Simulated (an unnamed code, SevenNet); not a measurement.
For 1T (CdI2-type) PtTe2, the machine-learned potential SevenNet-0 (trained on PBE and PBE+U data) gives:

| Quantity | Result |
|---|---|
| equilibrium lattice constant a | 4.078 Å |
| c axis length | 5.493 Å |
| enthalpy of formation | -0.435 eV/atom |

### Question
What does PBE0 (plane waves, PAW; the unnamed code) give for the same quantities?

### Answer

- lattice constant a: 4.030 Å (shrinks by 1.2 %)
- lattice parameter c: 5.464 Å (0.5 % lower, too small a change to be resolved here)
- formation enthalpy: -0.509 eV/atom (moves by -0.074 eV/atom)

For comparison: lattice constant a 4.026 Å (measured, temperature not stated, not corrected to a static lattice; as tabulated in Pelayo et al. (2023), arXiv:2312.15371); lattice parameter c 5.221 Å (measured, temperature not stated, not corrected to a static lattice; as tabulated in Pelayo et al. (2023), arXiv:2312.15371).

Changes are worked out from the printed values.

Unless a cell is named, each level is at its own relaxed cell (SevenNet-0 26.37, PBE0 25.62 Å³/atom). A fit of PBE0's pressure against volume puts its equilibrium at 25.77 Å³/atom instead. The layers are soft along c, so such a difference can hide a small change in c.

Levels without +SOC leave out spin–orbit coupling, which shifts energies and cells of such heavy elements.

Caveats: the cell comes from a level without a dispersion term, which matters for the spacing of layers, chains or molecules (PBE0). The unnamed code's density-functional and Hartree–Fock values are scalar-relativistic unless marked +SOC, with PAW data made under PBE.
